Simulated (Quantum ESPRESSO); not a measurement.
Worked example: self-consistent single point of SiO2 (P3_221, 9 atoms in the cell) in Quantum ESPRESSO.

Computed with PBEsol, GBRV 1.5 ultrasoft (PBESOL) pseudopotentials (plane waves; Quantum ESPRESSO).

The change in words: lattice scaled by 0.97; ecutwfc: 40 Ry → 24 Ry; ecutrho: 200 Ry → 120 Ry. Reference geometry:
```yaml
crystal:
  lattice:
    - [4.87034, 0.00000, 0.00000]
    - [-2.43517, 4.21784, 0.00000]
    - [0.00000, 0.00000, 5.38057]
  atoms:
    - { symbol: Si, position: [0.00000, 0.46880, 0.33333] }
    - { symbol: Si, position: [0.53120, 0.53120, 0.00000] }
    - { symbol: Si, position: [0.46880, 0.00000, 0.66667] }
    - { symbol: O, position: [0.14454, 0.73144, 0.54782] }
    - { symbol: O, position: [0.26856, 0.41310, 0.21449] }
    - { symbol: O, position: [0.58690, 0.85546, 0.88115] }
    - { symbol: O, position: [0.73144, 0.14454, 0.45218] }
    - { symbol: O, position: [0.41310, 0.26856, 0.78551] }
    - { symbol: O, position: [0.85546, 0.58690, 0.11885] }
```

Reference input (self-consistent single point, DFT, PBEsol, plane waves, GBRV 1.5 ultrasoft (PBESOL) pseudopotentials): ecutwfc = 40 Ry; ecutrho = 200 Ry; occupations = fixed; potentials = {Si: si_pbesol_v1.uspp.F.UPF, O: o_pbesol_v1.2.uspp.F.UPF}; K_POINTS = automatic 6 6 5 0 0 0; nbnd = 30; conv_thr = 1e-08 Ry; mixing_beta = 0.4. This run's input differs from it in these lines:

```diff
@@ -10,8 +10,8 @@
   ibrav = 4
-  celldm(1) = 9.2036166973
-  celldm(3) = 1.104762366574
+  celldm(1) = 8.9275087824
+  celldm(3) = 1.104762334273
   nat = 9
   ntyp = 2
-  ecutwfc = 40
-  ecutrho = 200
+  ecutwfc = 24
+  ecutrho = 120
   occupations = 'fixed'
```

Log, with long lists cut:

```
     Self-consistent Calculation

     iteration #  1     ecut=    24.00 Ry     beta= 0.40

     total energy              =    -222.18714124 Ry
     estimated scf accuracy    <       1.99938442 Ry

     iteration #  2     ecut=    24.00 Ry     beta= 0.40

     total energy              =    -222.52948116 Ry
     estimated scf accuracy    <       0.07873300 Ry

     iteration #  3     ecut=    24.00 Ry     beta= 0.40

     total energy              =    -222.52750455 Ry
     estimated scf accuracy    <       0.02585729 Ry

   [... 6 blocks of this kind left out ...]

     iteration # 10     ecut=    24.00 Ry     beta= 0.40

     total energy              =    -222.52964427 Ry
     estimated scf accuracy    <       0.00000001 Ry

     iteration # 11     ecut=    24.00 Ry     beta= 0.40
     End of self-consistent calculation

     highest occupied, lowest unoccupied level (ev):     3.5317   10.0588

!    total energy              =    -222.52964431 Ry
     estimated scf accuracy    <          2.5E-09 Ry

     convergence has been achieved in  11 iterations

     Forces acting on atoms (cartesian axes, Ry/au):

     atom    1 type  1   force =    -0.00014406    0.00024952    0.00000000
     atom    2 type  1   force =    -0.00014406   -0.00024952    0.00000000
     atom    3 type  1   force =     0.00028813    0.00000000    0.00000000
     atom    4 type  2   force =    -0.05987979   -0.00531264    0.03454210
     atom    5 type  2   force =     0.03454078   -0.04920109    0.03454210
     atom    6 type  2   force =     0.02533901    0.05451374    0.03454210
   [... lines left out ...]

     Total force =     0.169830     Total SCF correction =     0.000072

          total   stress  (Ry/bohr**3)                   (kbar)     P=     -112.90
  -0.00077927   0.00000000   0.00000000         -114.63        0.00        0.00
   0.00000000  -0.00077927   0.00000000            0.00     -114.63        0.00
   0.00000000   0.00000000  -0.00074381            0.00        0.00     -109.42

   JOB DONE.
```

The run converged in 11 iterations. Against the reference run the free energy rises by 776 meV/atom, the pressure goes from 9.12 to -11.29 GPa, the largest force goes from 0.546 to 1.783 eV/Å and the gap on the mesh goes from 6.052 to 6.527 eV. These differences mix the compression with a basis that is far from converged at 24 Ry. Compression by itself raises the pressure; the negative value is an artefact of the low cutoff (Pulay stress), and much of the rise in energy also comes from the smaller basis.

The starting cell comes from a database of computed structures (which also holds hypothetical and non-ambient phases and stackings), without a prior relaxation at this level. Its lattice was rescaled by a random factor within 2.5 % of one. For this run, on top of that: lattice scaled by 0.97. The largest force computed here exceeds 1 eV/Å, but at this low cutoff it isn't a reliable value for the geometry.
